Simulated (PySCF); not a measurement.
PySCF 2.14.0, B3LYP/def2-svp, df: Ga(Me)(OMe)(NMe2) (C[O][Ga]([CH3])[N](C)C), 19 atoms. The geometry is a generated start, not checked to be a minimum at this level.

```yaml
task: energy
method: b3lyp
basis: def2-svp
two_electron_scheme: density fitting
mol.max_memory: 3000 MB
mf.max_cycle: 100
mf.init_guess: minao (default)
mf.DIIS: CDIIS (default)
mf.conv_tol: 1e-09 (default)
mf.grids.level: 3 (default)
basis_functions: 176
grid_points: 223056
```

```xyz
19

Ga     0.6917    -0.3477    -0.0133
C      2.4485    -0.9549     0.8000
H      2.3865    -2.0109     1.0642
H      2.7107    -0.3737     1.6826
H      3.2176    -0.8351     0.0380
O      0.5290    -1.0307    -1.6032
C     -0.1855    -1.3134    -2.7842
H     -0.0018    -0.5387    -3.5343
H      0.1620    -2.2734    -3.1773
H     -1.2607    -1.3805    -2.5996
N     -0.7068     0.6125     0.7880
C     -1.6895     1.3673     0.0344
C     -0.6247     1.0247     2.1735
H     -2.6949     1.1936     0.4373
H     -1.4942     2.4482     0.0665
H     -1.6705     1.0397    -1.0078
H     -0.3833     2.0906     2.2799
H     -1.5818     0.8426     2.6775
H      0.1476     0.4396     2.6778
```

One run each on 2 threads, 1 BLAS thread. Values of diis_space tried: 3, 5, 8 (default), 12, 20.

Which value of diis_space needs the fewest Fock builds, and what happens away from it?

Fewest Fock builds, within one of each other: 8 (default) with 13, 12 with 13, 20 with 13. The count rises to 24 at 3. All converge to one solution.

| diis_space | Fock builds | end |
|---|---|---|
| 3 | 24 | same solution |
| 5 | 15 | same solution |
| 8 (default) | 13 | same solution |
| 12 | 13 | same solution |
| 20 | 13 | same solution |
